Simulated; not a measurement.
Model: Si(100) 2x1 dimer surface, one row of 4 dimers, 5 layers, bottom layer H-capped and fixed, every top atom capped by H; cell 7.7 x 15.3 Å; two neighbouring H replaced by OH; about 5 Å thick over the host's atoms, 24 atoms held; the lower dihydride is canted and the layers over it are shifted sideways by a few tenths of an Å, alike in all states. Calculation: PBE-D3(BJ) (plane waves to 420 eV, PAW). k mesh 2 x 1 x 1. The slab states were run without spin polarisation. No spin-orbit coupling. No Hubbard U. Results hold for this slab, coverage and mesh. Energies are static: no zero-point or thermal part. Each state was relaxed from one prepared geometry.

One WF6 a cell is brought to Si(100)-2x1:H with two OH. Relaxed result near the molecule:

```
atom   x (Å)  y (Å)   z (Å)
-----  -----  -----  ------
H(30)  8.820  4.441   9.010
H(31)  4.591  4.430   9.001
O(62)  4.586  8.339   9.212
H(63)  3.853  8.222   9.842
O(64)  8.985  8.296   9.237
H(65)  8.129  7.906   9.481
W(a0)  6.504  5.741  11.582
F(a1)  6.629  7.486  12.203
F(a2)  6.397  4.010  10.916
F(a3)  4.684  5.974  11.292
F(a4)  8.327  5.516  11.857
F(a5)  6.162  5.130  13.299
F(a6)  6.866  6.365   9.850
```

**Question.** What is the adsorption energy against the free WF6 and the slab before, and how much of it is dispersion?

**Answer.** -0.33 eV (negative: bound); the D3 term gives -0.31 eV of it. Its closest contacts to the rest of the cell: F(a6)...H(65) 2.03 Å, F(a2)...H(31) 2.67 Å, F(a3)...H(31) 2.76 Å.
